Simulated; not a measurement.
The parent structure is SiC in the zinc blende structure (space group F-43m, No. 216; a = 4.380 Å). Axes: x, y, z lie along the cube axes.

(Cell as relaxed with PBE.)

Levels (PAW, earlier PAW set): PBE (420 eV, no spin-orbit coupling); r2SCAN (500 eV, no spin-orbit coupling).

Each level relaxes its own structure.

```json
[
 {"base": "volume per atom", "PBE": "10.50 Å³", "r2SCAN": "10.34 Å³"},
 {"base": "lattice parameter a", "PBE": "4.380 Å", "r2SCAN": "4.357 Å"},
 {"base": "band gap", "PBE": "1.37 eV", "r2SCAN": "1.71 eV"}
]
```

Perturbation: the symmetric strain tensor [0.0065 0.0009 -0.0029; 0.0009 0.0045 0.0072; -0.0029 0.0072 0.0085]; the atoms relax in the strained cell.

```tsv
quantity	PBE	r2SCAN
valence-band top at Γ (three highest levels, from the VBM)	0.00, -0.08, -0.14 eV	[?]
valley order (the lowest conduction-band minima on the path, energy above the VBM, named in the base's zone)	X along [010] 1.30 eV; X along [100] 1.31 eV; X along [001] 1.34 eV	[?]
smallest direct gap	4.38 eV	[?]
```

What does r2SCAN give?


- valence-band top at Γ (three highest levels, from the VBM), r2SCAN: 0.00, -0.08, -0.14 eV
- valley order (the lowest conduction-band minima on the path, energy above the VBM, named in the base's zone), r2SCAN: X along [010] 1.63 eV; X along [100] 1.64 eV; X along [001] 1.67 eV
- smallest direct gap, r2SCAN: 4.89 eV

Both order the valleys alike; PBE's smallest direct gap lies 0.51 eV below r2SCAN's; the two agree on the valence-band top at Γ. Neither level is exact; r2SCAN is the comparison here, not a measurement.

Stability against distortions was not tested.
